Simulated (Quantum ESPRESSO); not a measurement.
**How a calculation on NbSb2 (C2/m, 6 atoms in the cell) responds to its settings**

```xyz
6
Lattice="5.1195 -1.8159 0.0000 5.1195 1.8159 0.0000 -4.1753 0.0000 7.2115" Properties=species:S:1:pos:R:3 pbc="T T T"
Sb     1.3412     0.0000     0.1947
Sb     4.7225     0.0000     7.0168
Nb     7.3622     0.0000     2.1923
Nb    -1.2985     0.0000     5.0192
Sb     4.4615     0.0000     2.8341
Sb     1.6021     0.0000     4.3774
```

Base run A: PBEsol, PSlibrary PAW (PBE) pseudopotentials (Quantum ESPRESSO), self-consistent single point.

Its settings: ecutwfc = 55 Ry; ecutrho = 330 Ry; occupations = smearing; smearing = marzari-vanderbilt; degauss = 0.0073499 Ry; input_dft = pbesol; potentials = {Sb: Sb.pbe-n-kjpaw_psl.1.0.0.UPF, Nb: Nb.pbe-spn-kjpaw_psl.1.0.0.UPF}; K_POINTS = automatic 5 5 3 0 0 0; conv_thr = 1e-09 Ry.

The starting cell comes from a database of published, mostly measured structures (it also holds non-ambient and calculated ones), without a prior relaxation at this level. Spin polarisation is off. Without a gap this mesh is coarse (it stands for a supercell whose shortest vector is 18 Å).

ΔF is the free energy per atom less that of run A. 

Run A gave: pressure (GPa) -0.78; largest force (eV/Å) 0.759; k-points 24.

Runs:
- B: K_POINTS = automatic 3 3 2 0 0 0
- C: K_POINTS = automatic 3 3 2 1 1 1
- D: K_POINTS = automatic 4 4 2 0 0 0
- E: K_POINTS = automatic 4 4 2 1 1 1
- F: K_POINTS = automatic 5 5 2 0 0 0
- G: K_POINTS = automatic 5 5 2 1 1 1
- H: K_POINTS = automatic 5 5 3 1 1 1
- I: K_POINTS = automatic 5 5 3 0 0 1

Problem. What does run E change against A?

Solution. The free energy rises by 11.7 meV/atom, the pressure goes from -0.78 to -0.67 GPa, the largest force goes from 0.759 to 0.740 eV/Å and the mesh shows a gap of 0.32 eV, where there was none. That gap is false: NbSb2 is a semimetal, and the few shifted k-points miss the places where its bands cross the Fermi level.

```
run  ΔF (meV/atom)  pressure (GPa)  largest force (eV/Å)  k-points
---  -------------  --------------  --------------------  --------
A             0.00           -0.78                 0.759        24
B            -1.15           -0.71                 0.825         8
C              7.5           -0.62                 0.760         6
D              4.1           -0.72                 0.718        14
E             11.7           -0.67                 0.740        10
F              2.0           -0.74                 0.758        18
G            -1.05           -0.76                 0.758        15
H             1.28           -0.75                 0.766        24
I            -0.59           -0.77                 0.756        24
```
